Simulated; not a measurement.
Input:

```
KTaO3
1.0
    5.66285     0.00000     0.00000
    2.83143     4.90417     0.00000
    2.83143    -1.63472     2.33253
K Ta O
1 1 3
Direct
  0.00000   0.00000   0.00000
  0.00000   0.50000   0.50000
  0.50000   0.00000   0.00000
  0.00000   0.50000   0.00000
  0.50000   0.50000   0.00000
```

No spin polarisation.

Method: PBE, no SOC. Settings: 8×8×8 k-points, 0.05 eV Fermi–Dirac smearing.

**Question.** Estimate the band gap.

**Answer.** 2.16 eV.

**Question.** Predict the smallest direct gap.

**Answer.** 2.77 eV.

**Question.** Estimate the space group.

**Answer.** R-3m (No. 166).

Spin-orbit coupling, missing from the scalar runs, can matter with Ta. The cells carry an imposed strain or load. Stability against distortions was not tested. The cell was made from KTaO$_{3}$ in the cubic perovskite structure (space group Pm-3m, No. 221) by this change: biaxial strain −0.50 %, plane normal [111], relaxed out of plane.
